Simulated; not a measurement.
Terminations of the (111)B surface of zinc-blende InP (P plane on top), measured from the surface '2x2 with 3 NH2 on 4 top atoms'. Atoms come from or go to: Al: fcc Al, H: ½ H2(g), I: ½ I2(g), Mg: hcp Mg, N: ½ N2(g), O: ½ O2(g), S: ⅛ S8(g), Si: silicon. ΔE is the energy of forming the row's surface from that one (negative: more stable at these reservoirs); the vacuum level's shift is aligned on the shared bottom. No zero-point or thermal terms. These are constructed structures in small cells; real faces may alloy, dewet or reconstruct in larger ones, and not all known structures of the face are among them. Slabs of about 15 Å, Fermi-Dirac smearing of 0.025 eV. Bottom of the slabs: H caps. Relaxed from the named starts with such symmetry as they have, on meshes of like density; energies extrapolated to zero smearing; spin only where a row says so; no spin-orbit coupling, no U. Brackets mark spin-polarised runs, whose order is one that fits the cell. A dash marks a value that is undefined for that row (no clear gap, or no work function of a gapped slab) or was not read reliably on its mesh.

Method: PBE (plane waves to 420 eV, PAW).

| surface | atoms added per 1x1 | ΔE per 1x1 (eV) | slab gap (eV) | shift of the vacuum level (eV) | work function (eV) |
|---|---|---|---|---|---|
| 2x2 with 3 NH2 on 4 top atoms | none | 0.00 | 0.76 | 0.00 | – |
| 2x2 Si adatom at T4 (3 P–Si bonds formed) [spin, 0.9 μB a cell] | -1.5 H, -0.75 N, +0.25 Si | 1.04 | – | 1.18 | – |
| NH2 on every top atom [spin start, no net moment] | +0.5 H, +0.25 N | [?] | – | -0.65 | 2.17 |
| 2x2 Mg adatom at T4 (3 Mg–P bonds formed) [spin, 1.0 μB a cell] | -1.5 H, +0.25 Mg, -0.75 N | 0.77 | – | 0.05 | – |
| SH on every top atom [spin start, no net moment] | -0.5 H, -0.75 N, +1 S | [?] | – | 0.30 | 3.16 |
| 2x2 O adatom at T4 (2 O–P, 1 P–P bonds formed; 1 In–O, 2 In–P bonds broke) [spin, 0.6 μB a cell] | -1.5 H, -0.75 N, +0.25 O | 0.73 | – | 1.67 | 5.28 |
| 2x2 Si adatom at H3 [spin, 0.5 μB a cell] | -1.5 H, -0.75 N, +0.25 Si | 0.94 | – | 1.35 | – |
| 2x2 Al adatom at T4 (3 Al–P bonds formed) | +0.25 Al, -1.5 H, -0.75 N | 0.82 | 0.54 | 0.79 | – |
| 2x2 Mg adatom at H3 [spin, 1.0 μB a cell] | -1.5 H, +0.25 Mg, -0.75 N | 0.67 | – | 0.37 | – |
| 2x2 Al adatom at H3 | +0.25 Al, -1.5 H, -0.75 N | 0.74 | – | 1.04 | – |
| 2x2 O adatom at H3 (2 O–P, 1 P–P bonds formed; 2 In–P bonds broke) [spin start, no net moment] | -1.5 H, -0.75 N, +0.25 O | 0.74 | – | 1.67 | 5.25 |
| I on every top atom (like top atoms buckled by 0.7 Å) [spin, 0.8 μB a cell] | -1.5 H, +1 I, -0.75 N | 0.29 | – | 1.35 | – |

Problem. Complete the blanks.

Solution. 
- NH2 on every top atom [spin start, no net moment], ΔE per 1x1 (eV): 0.07
- SH on every top atom [spin start, no net moment], ΔE per 1x1 (eV): 0.26
